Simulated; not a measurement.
Take W in the bcc (W type) structure (space group Im-3m, No. 229; a = 3.184 Å; relaxed with 0.1 eV smearing) as the base. Axes: x, y, z lie along the cube axes.

Method: PBE (plane waves to 420 eV, PAW, no spin-orbit coupling).

Before the change:

| Property | Result |
|---|---|
| Shortest interatomic distance | 2.757 Å |

The change: uniaxial strain ε_zz = +0.94 %, all other strain components held at zero, atoms relaxed at fixed cell.

**Question.** What does the calculation give for the energy relative to the base, stress and shortest interatomic distance after the change?

**Answer.** The energy rises by 2.2 meV/atom; the stress (xx, yy, zz, yz, xz, xy; compression positive) amounts to (-1.8, -1.8, -4.6, 0.0, 0.0, 0.0) GPa; the shortest interatomic distance rises by 0.009 Å, from 2.757 Å to 2.766 Å.

No phonon test of stability was made. All final runs are without spin polarisation.

The program is a first-principles code.
